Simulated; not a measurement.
**Worked sum: energy of one form of C3N2 over another**

We look at the energy of one form of C3N2 over another. The value is E(A) − E(B), in meV per atom.

A: C3N2 (Im-3), 30 atoms in the primitive cell; this is the cubic form of tetracyanoethylene, C₂(CN)₄, a molecular crystal. Conventional cell, twice the primitive one: a = 9.7102 Å, b = 9.7102 Å, c = 9.7102 Å, α = 90.00°, β = 90.00°, γ = 90.00°.

B: C3N2 (P2₁/c), 20 atoms in the cell; this is the monoclinic form of tetracyanoethylene, built of the same molecules.
```xyz
20
Lattice="0.0000 6.0965 0.0000 -7.1254 0.0000 0.0590 0.8914 0.0000 7.1879" Properties=species:S:1:pos:R:3 pbc="T T T"
N     -1.7506     0.9027     6.0698
C     -0.6574     0.7395     6.4318
C      0.6910     0.5622     6.8472
C     -5.5190     1.6000     6.5791
N     -4.7938     2.4663     6.3059
C     -6.9250     5.5342     0.3997
C     -0.7150     4.4964     0.6677
N     -1.4402     3.6302     0.9410
C     -5.5766     5.3569     0.8151
N     -4.4834     5.1937     1.1771
N     -0.4750     3.9510     4.7416
C     -1.5683     3.7878     4.3796
C     -2.9166     3.6105     3.9642
C     -3.8320     4.6483     4.2912
N     -4.5572     5.5145     4.5644
C     -3.3174     2.4860     3.2827
C     -2.4020     1.4482     2.9557
N     -1.6768     0.5819     2.6825
C     -4.6657     2.3087     2.8673
N     -5.7590     2.1455     2.5053
```

Method: PAW, neutral cells at 0 K with nuclei at rest, on structures from PBE+D3(BJ). The program runs with its default PAW set. Other levels take these structures. The lattices are those relaxed with PBE+D3(BJ), so at other levels the solids can be strained. Larger cells are relaxed from a start prepared with the learned potential CHGNet, on a coarser mesh till forces fall under 0.03 eV/Å, which some starts already meet.

Total energies of the cells in eV, at zero smearing width. They compare only within one column; the weights balance every element.

```
cell             atoms  weight    r2SCAN+D4
---------------  -----  ------  -----------
A: C3N2 (Im-3)      30      +1  -9129.56827
B: C3N2 (P2₁/c)     20    −3/2  -6086.22765
```

r2SCAN+D4: (-9129.56827) − 3/2 × (-6086.22765) = -0.227 eV; dividing by 30 atoms gives -8 meV/atom.

What follows from the r2SCAN+D4 value: Against the thermal energy at 300 K, k_BT = 25.9 meV, the difference of 7.6 meV per atom is 0.29 k_BT. To turn the order at 300 K, the higher one would need 0.29 k_B per atom more entropy.
